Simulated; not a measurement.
The parent structure is MgSe in the rock salt structure (space group Fm-3m, No. 225; a = 5.450 Å). Axes: x, y, z lie along the cube axes.

Computed with an electronic-structure code, PBEsol, PAW, cutoff 420 eV, no spin-orbit coupling.

Strains are applied to the cell and any free atomic positions relax.

One change was made to it. Results:

The energy grows by 8.1 meV/atom; the valence-band top at Γ (three highest levels, from the VBM) goes from 0.00, 0.00, 0.00 eV to 0.00, 0.00, -0.16 eV; the pressure (mean of the normal stresses, compression positive) goes from zero to 2.24 GPa; the shortest interatomic distance drops by 0.082 Å, from 2.725 Å to 2.643 Å.

What was done to the base?
A) uniaxial strain ε_zz = −3.00 %
B) uniaxial strain ε_zz = +2.50 %
C) uniaxial strain ε_zz = +2.00 %
D) uniaxial strain ε_zz = +1.50 %
E) uniaxial strain ε_zz = −1.00 %

A, uniaxial strain ε_zz = −3.00 %. For comparison, the energy relative to the base in the other runs: uniaxial strain ε_zz = +2.00 % gives +3.0 meV/atom; uniaxial strain ε_zz = +2.50 % gives +4.5 meV/atom; uniaxial strain ε_zz = −1.00 % gives +0.8 meV/atom; uniaxial strain ε_zz = +1.50 % gives +1.7 meV/atom.

The levels and masses belong to the bands next to the band gap. Whether these cells are dynamically stable was not tested.
